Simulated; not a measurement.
Effect of K on a Nb site (antisite), symmetric start on KNbO3

The reference is a 20-atom supercell of KNbO$_{3}$ (space group P4mm, No. 99; a = 3.9695 Å, c = 4.0668 Å) at its relaxed geometry.

It is then changed as follows: one Nb atom is replaced by K, atoms relaxed at fixed cell.

The values are results of Kohn–Sham DFT with the PBEsol functional, run with PAW and 420 eV plane waves, scalar-relativistic without spin-orbit coupling, not measurements. Γ-centred 4×4×4 mesh, Fermi–Dirac width 0.01 eV.

The gap of the supercell goes from 1.57 eV to zero and the energy gained by relaxation amounts to 3.24 eV. The largest displacement of a host atom from its site in the perfect cell amounts to 0.46 Å and the mean distance from the defect site to its nearest host atoms increases by 0.31 Å to 2.17 Å.

Other magnetic orders, which the real material may have, were not ruled out. In so small a cell the defect repeats every few ångströms: this is an ordered compound, not a dilute defect. The mesh was chosen for an insulator and is coarse for the gapless case. The defect started on the symmetric site and kept its symmetry, so it may sit on a saddle. No Hubbard U is applied, and correlation can decide whether such a compound is a metal. The defect cell is spin-polarised and ends with 4.0 μB. This is not the structure that KNbO3 has at room temperature and ambient pressure.
